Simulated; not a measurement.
ZnCu2GeS4: element substitutions

The reference is ZnCu₂GeS₄ (space group I-4, No. 82; a = 5.2668 Å, c = 10.4854 Å).

Each row replaces one element on all its sites; cell and atoms are relaxed.

Levels (PAW, earlier PAW set): PBEsol (420 eV, scalar-relativistic without spin-orbit coupling); PBEsol+SOC (420 eV, noncollinear with spin-orbit coupling).

Pressures by level, all at the geometries relaxed with PBEsol:

```csv
case,PBEsol,PBEsol+SOC
base,0.0 GPa,0.0 GPa
Zn → Re,0.0 GPa,0.3 GPa
S → O,0.0 GPa,0.0 GPa
```

Single points use the geometry relaxed with PBEsol. The spin-orbit shifts are approximate. Whether these cells are dynamically stable was not tested. As relaxed here, ReCu2GeS4 and ZnCu2GeO4 are hypothetical phases, not in the database extracts checked. No Hubbard U is applied. None of the runs, with or without spin-orbit coupling, is spin-polarised, so magnetic states were not tried. An odd electron count without spin: ReCu2GeS4. ReCu2GeS4 has a high density of states at the Fermi level and may be magnetic at this level.
